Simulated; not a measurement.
The parent structure is Os in the hcp (Mg type) structure (space group P6_3/mmc, No. 194; a = 2.729 Å, c = 4.306 Å).

The other end (x = 1) is W in the hcp (Mg type) structure (space group P6_3/mmc, No. 194; a model cell, its experimental status unchecked): 16.05 Å³/atom, gap zero; this end may not be an ambient phase.

The values are results of PBEsol (plane waves to 420 eV, PAW, no spin-orbit coupling), not measurements.

For the base:

The band gap is zero.

One thing is altered: a fraction x = 0.75 of the Os sites is given to W, ordered in a cell of 8 atoms (starting symmetry Pmmn) and fully relaxed.

Starting cell:

```
CELL_PARAMETERS angstrom
     -2.83145     0.00000     0.00000
      0.00000     0.00000    -4.46740
      0.00000    -9.80845     0.00000
ATOMIC_POSITIONS crystal
  W  0.00000 0.25000 0.83333
  W  0.50000 0.25000 0.58333
  W  0.00000 0.25000 0.33333
  Os 0.50000 0.25000 0.08333
  W  0.50000 0.75000 0.91667
  Os 0.00000 0.75000 0.66667
  W  0.50000 0.75000 0.41667
  W  0.00000 0.75000 0.16667
```

Q: Predict the new mixing energy.

A: The mixing energy comes out as -0.07 eV/atom (to 0.01 eV only: unlike meshes or grids) (against an end that may be hypothetical).

Q: What happens to the band gap?

A: The band gap is still zero.

Q: What happens to the deviation of the volume from the linear?

A: The deviation of the volume from the linear (Vegard-type) interpolation amounts to -0.7 %.

These are small ordered cells, not random alloys; other orderings at the same x differ. Stability against distortions was not tested. The final runs are not spin-polarised. This is not the structure that W has at room temperature and ambient pressure.

The program is a quantum-chemistry and plane-wave code.
